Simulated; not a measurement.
Electronic density of states of amorphous silicon oxynitride (Si24O36N8), density 2.39 g/cm³, on a 2×2×2 Γ-centred mesh with a Gaussian width of 0.1 eV; energies count from the Fermi level, whose place inside the gap is arbitrary. Cell and mesh are small, so fine structure isn't converged. Level of theory: PBE, scalar-relativistic without spin-orbit coupling (plane waves to 420 eV, PAW). Sampling: a 2×2×2 Γ-centred mesh; Fermi-Dirac width 0.02 eV; no spin polarisation. At PBE the levels at the filled edge of the gap are localised (band-tail or defect states), and the nearest spread-out levels lie 3.7 eV apart at the zone centre.

Preparation: random packing, a CHGNet melt and quench, and a DFT relaxation. O and N atoms were pushed apart under 1.9 Å during the dynamics, to hinder bonds among them. The hot cell started wider than the set density and was brought back towards it in steps. It is the lowest in DFT energy of 2 quenches. It is a model cell: composition and starting density were chosen by hand, and all elements were melted together. No dispersion term was used. A short ab initio anneal came between quench and relaxation. Its density started from a set value of 2.36 and ended at 2.39 g/cm³. The simulated quench (nominally 600 K/ps over its main leg) is rapid and tends to freeze in more defects than a deposited or slowly cooled glass has. A cell of this size samples the disorder only roughly. The volume was free in the relaxation, at fixed shape. Stress components on the final sampling reach 2.8 GPa.

(E - EF (eV), states/(eV atom)): (-12.00, 0.14); (-11.90, 0.21); (-11.80, 0.20); (-11.70, 0.13); (-11.60, 0.14); (-11.50, 0.19); (-11.40, 0.19); (-11.30, 0.17); (-11.20, 0.17); (-11.10, 0.19); (-11.00, 0.17); (-10.90, 0.15); (-10.80, 0.21); (-10.70, 0.26); (-10.60, 0.23); (-10.50, 0.17); (-10.40, 0.20); (-10.30, 0.26); (-10.20, 0.24); (-10.10, 0.24); (-10.00, 0.24); (-9.90, 0.22); (-9.80, 0.21); (-9.70, 0.21); (-9.60, 0.24); (-9.50, 0.30); (-9.40, 0.33); (-9.30, 0.37); (-9.20, 0.39); (-9.10, 0.38); (-9.00, 0.37); (-8.90, 0.46); (-8.80, 0.50); (-8.70, 0.41); (-8.60, 0.40); (-8.50, 0.40); (-8.40, 0.43); (-8.30, 0.38); (-8.20, 0.34); (-8.10, 0.32); (-8.00, 0.27); (-7.90, 0.31); (-7.80, 0.43); (-7.70, 0.51); (-7.60, 0.43); (-7.50, 0.36); (-7.40, 0.30); (-7.30, 0.30); (-7.20, 0.28); (-7.10, 0.27); (-7.00, 0.33); (-6.90, 0.45); (-6.80, 0.49); (-6.70, 0.45); (-6.60, 0.44); (-6.50, 0.47); (-6.40, 0.57); (-6.30, 0.60); (-6.20, 0.61); (-6.10, 0.61); (-6.00, 0.59); (-5.90, 0.63); (-5.80, 0.66); (-5.70, 0.65); (-5.60, 0.71); (-5.50, 0.76); (-5.40, 0.75); (-5.30, 0.76); (-5.20, 0.78); (-5.10, 0.77); (-5.00, 0.73); (-4.90, 0.70); (-4.80, 0.75); (-4.70, 0.85); (-4.60, 0.77); (-4.50, 0.74); (-4.40, 0.68); (-4.30, 0.59); (-4.20, 0.54); (-4.10, 0.59); (-4.00, 0.50); (-3.90, 0.36); (-3.80, 0.30); (-3.70, 0.29); (-3.60, 0.23); (-3.50, 0.24); (-3.40, 0.23); (-3.30, 0.14); (-3.20, 0.25); (-3.10, 0.36); (-3.00, 0.28); (-2.90, 0.18); (-2.80, 0.07); (-2.70, 0.14); (-2.60, 0.25); (-2.50, 0.17); (-2.40, 0.13); (-2.30, 0.17); (-2.20, 0.16); (-2.10, 0.12); (-2.00, 0.02); (-1.90, 0.00); (-1.80, 0.00); (-1.70, 0.00); (-1.60, 0.00); (-1.50, 0.05); (-1.40, 0.15); (-1.30, 0.08); (-1.20, 0.01); (-1.10, 0.00); (-1.00, 0.00); (-0.90, 0.00); (-0.80, 0.00); (-0.70, 0.00); (-0.60, 0.00); (-0.50, 0.00); (-0.40, 0.00); (-0.30, 0.00); (-0.20, 0.00); (-0.10, 0.00); (0.00, 0.00); (0.10, 0.00); (0.20, 0.00); (0.30, 0.00); (0.40, 0.00); (0.50, 0.00); (0.60, 0.00); (0.70, 0.00); (0.80, 0.00); (0.90, 0.00); (1.00, 0.00); (1.10, 0.00); (1.20, 0.00); (1.30, 0.02); (1.40, 0.08); (1.50, 0.16); (1.60, 0.11); (1.70, 0.07); (1.80, 0.09); (1.90, 0.08); (2.00, 0.05); (2.10, 0.05); (2.20, 0.08); (2.30, 0.11); (2.40, 0.12); (2.50, 0.12); (2.60, 0.12); (2.70, 0.12); (2.80, 0.18); (2.90, 0.18); (3.00, 0.13); (3.10, 0.12); (3.20, 0.15); (3.30, 0.18); (3.40, 0.22); (3.50, 0.21); (3.60, 0.18); (3.70, 0.17); (3.80, 0.18); (3.90, 0.27); (4.00, 0.32); (4.10, 0.30); (4.20, 0.28); (4.30, 0.35); (4.40, 0.42); (4.50, 0.36); (4.60, 0.31); (4.70, 0.43); (4.80, 0.48); (4.90, 0.44); (5.00, 0.44)

The level gap on this mesh is 2.72 eV; the broadening fills part of it in the curve.
